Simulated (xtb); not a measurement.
xtb 6.7.1, GFN2-xTB: Ti(OSiH3)3(Cp) ([SiH3][O][Ti+]([O][SiH3])[O][SiH3].c1cc[cH-]c1), 26 atoms. The geometry is a generated start, not checked to be a minimum at this level.

```yaml
run_flags: --grad
method: GFN2-xTB
"--acc": 1 (default)
"--etemp (K)": 300 (default)
basis_functions: 86
valence_electrons: 68
```

```xyz
26

Ti    -0.1602     0.1533     0.3564
O     -0.3406    -1.5318    -0.0395
Si    -0.0670    -2.7618    -1.0299
H      1.0959    -2.4970    -1.9047
H     -1.2843    -2.9905    -1.8378
H      0.2014    -3.9246    -0.1605
O     -0.9094     0.9188    -1.0196
Si    -0.9800     1.0627    -2.6124
H     -0.0929     2.1716    -3.0167
H     -2.3856     1.3945    -2.9202
H     -0.5905    -0.1955    -3.2814
O      1.5327     0.4165     0.0313
Si     2.7846     0.1822    -0.9395
H      3.7120     1.3034    -0.6967
H      2.3631     0.1772    -2.3545
H      3.4290    -1.1010    -0.5798
C     -0.0285     1.6182     2.1589
C      0.2070     0.3117     2.6509
C     -0.9708    -0.4429     2.4638
C     -1.9291     0.3881     1.8385
C     -1.3499     1.6671     1.6651
H      0.6463     2.4615     2.2585
H      1.0918    -0.0127     3.1884
H     -1.1446    -1.4521     2.8209
H     -2.9661     0.1298     1.6510
H     -1.8644     2.5531     1.3097
```

Charge 0 and multiplicity 1 are set for this test and not shown to be the ground state.

One run each on 1 thread. Values of broydamp tried: 0.02, 0.05, 0.1, 0.2, 0.4 (default), 0.6, 0.8, 1.

### Question
Which value of broydamp needs the fewest SCC iterations, and what happens away from it?

### Answer
Fewest SCC iterations, within one of each other: 0.4 (default) with 15, 0.6 with 14, 0.8 with 15. The count rises to 24 at 0.02. All converge to one solution.

| broydamp | SCC iterations | end |
|---|---|---|
| 0.02 | 24 | same solution |
| 0.05 | 21 | same solution |
| 0.1 | 19 | same solution |
| 0.2 | 16 | same solution |
| 0.4 (default) | 15 | same solution |
| 0.6 | 14 | same solution |
| 0.8 | 15 | same solution |
| 1 | 17 | same solution |
